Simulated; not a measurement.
```
CELL_PARAMETERS angstrom
     -0.00533     5.75287     5.75634
      5.80062    -0.00246     5.75347
      5.83614     5.78553    -0.03797
ATOMIC_POSITIONS crystal
  Ge 0.00903 0.98974 0.01246
  Al 0.00021 0.99720 0.49493
  Al 0.99796 0.50970 0.98721
  Ge 0.99317 0.51377 0.48765
  Ge 0.49126 0.98756 0.00976
  Ge 0.50763 0.98513 0.50476
  Al 0.50328 0.50945 0.00441
  Al 0.49785 0.50700 0.49143
  Ge 0.11795 0.14172 0.12489
  As 0.12127 0.12724 0.62882
  Ge 0.13320 0.61770 0.11628
  As 0.12607 0.62523 0.62020
  As 0.62485 0.13000 0.12099
  As 0.62173 0.12840 0.62916
  Ge 0.63378 0.62112 0.12825
  Ge 0.62075 0.60902 0.63879
```

The mixing enthalpy is taken against the end members in the zinc blende type, relaxed in the same cell and mesh.

Methods: PBE (plane waves to 420 eV, PAW); HSE06 (plane waves to 420 eV, PAW). Geometries and values that name no level are of the first. No spin–orbit coupling; PBE gaps are too small against experiment. Its k-point mesh 4×4×4, Fermi–Dirac width 0.01 eV. HSE06 ran on meshes of its own (3×3×3); its edges and gaps are taken over the mesh and over extra points off it, mostly where PBE has its edges.

**Question.** Give the composition and order of this alloy cell, and its volume, bond lengths, mixing enthalpy and gap.

**Answer.** A 16-atom cell of (Al,Ge)(As,Ge) started in the zinc blende structure, site fractions Al 0.500, Ge 0.500, As 0.500, Ge 0.500, short-range order -0.17 among the nearest mixed sites (0 is random, a negative value favours unlike neighbours), space group P1 at the end.
| Property | Result |
|---|---|
| volume per atom | 24.24 Å³ |
| As–Ge bonds (within 1.22 times the sum of covalent radii) | 2.567 Å on average, from 2.515 to 2.584 (9) |
| Al–Ge bonds (within 1.22 times the sum of covalent radii) | 2.465 Å on average, from 2.436 to 2.492 (9) |
| Ge–Ge bonds (within 1.22 times the sum of covalent radii) | 2.492 Å on average, from 2.449 to 2.510 (7) |
| Al–As bonds (within 1.22 times the sum of covalent radii) | 2.513 Å on average, from 2.469 to 2.568 (7) |
| mixing enthalpy per site of the first mixed sublattice | 356 meV |
| departure of the mean lattice parameter from Vegard's line | +0.8 % |
| PBE gap over the mesh and listed points off it | closed or nearly so |
| HSE06 gap (3×3×3 mesh) | closed |
